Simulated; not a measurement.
The reference is NiS₂ (space group Pa-3, No. 205; a = 5.519 Å; non-magnetic). Axes: x, y, z lie along the cube axes.

Method: PBEsol (PAW, no spin-orbit coupling).

Before the change:

The shortest interatomic distance is 2.095 Å and the pressure is 0.0 GPa. The band gap is zero.

Now apply this change: uniaxial strain ε_xx = −1.44 %, all other strain components held at zero; the atoms relax in the strained cell.

Q: Estimate the effect on the energy relative to the base.

A: The energy grows by 1.7 meV/atom.

Q: Estimate the effect on the shortest interatomic distance.

A: The shortest interatomic distance decreases by 0.0027 Å to 2.093 Å.

Q: Predict the new pressure.

A: The pressure (mean of the normal stresses, compression positive) goes from zero to 1.9 GPa.

Q: How does this affect the band gap?

A: The band gap stays zero.

Without a gap, meshes like the base's 7×7×7 leave anisotropic stresses uncertain by several tenths of a GPa, and small strain energies with them. No phonon test of stability was made. Starting moments died away, wholly or in part, for the base; only a ferromagnetic start was tried. Real NiS₂ is an antiferromagnetic insulator, so the zero gap belongs to the non-magnetic PBEsol state, not to the material. The base started in Pbca and relaxed to Pa-3 at this level. All final runs are without spin polarisation.
